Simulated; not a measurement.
# TiO2: energy against strain

TiO2 (anatase, I4_1/amd, 11.017 Å³/atom at rest, c along z) under a strain ε along c (axis z), the other axes held. LDA in a plane-wave DFT program (PAW, default set), 420 eV, 12×12×12 Γ-centred mesh, Fermi-Dirac smearing 0.05 eV; ions are relaxed within the symmetry of each cell.

Here s stands for strain and y for E less E0.

```
strain (%)  E less E0 (meV/atom)
----------  --------------------
-3.00                          ?
-1.20                       1.02
-0.60                       0.25
0.00                        0.00
0.60                        0.25
1.20                        1.00
```

Fit y of the 5 rows that show it with a parabola. Least squares gives y = -0.002 - 0.0067·s + 0.7024·s². Residuals (row less fit): 0.003, -0.005, 0.002, 0.003, -0.001; standard error 0.005 (degrees of freedom: 2). Twice the quadratic coefficient over the volume, 2 × 0.7024 meV × 10⁴ × 0.1602 / 11.017 Å³, is the elastic constant C33 = 204 ± 1.0 GPa.

**Question.** What does the fit predict for y at s = -3.00, and how far is the calculated value from it?

**Answer.** y = -0.002 - 0.0067 × (-3.0) + 0.7024 × (-3.0)² = 6.340 meV/atom. The calculation gives 6.37 meV/atom, 0.030 meV/atom above the prediction (0.5 % of the range of y in the table). The row lies outside the fitted rows, so this is an extrapolation. The fitted rows scatter only by rounding.

One order more, fitted to all 11 runs of the series, follows each within 0.01, so the energy runs smoothly over the whole range. The miss is small enough that the rounding of the fitted rows, carried out to -3.00 %, could make it alone; it doesn't show a higher term by itself. The primitive cell can neither tilt nor turn polar against its symmetry, as such crystals can under strain. TiO2 is here one of several forms; rutile is the usual stable one. Rows are the converged runs of the series near zero and its far end; series whose fitted rows scatter by over a few per cent of the range, as at a crossing or softening among them, aren't shown in this form. Most that stay on the fit to the last digits aren't either.
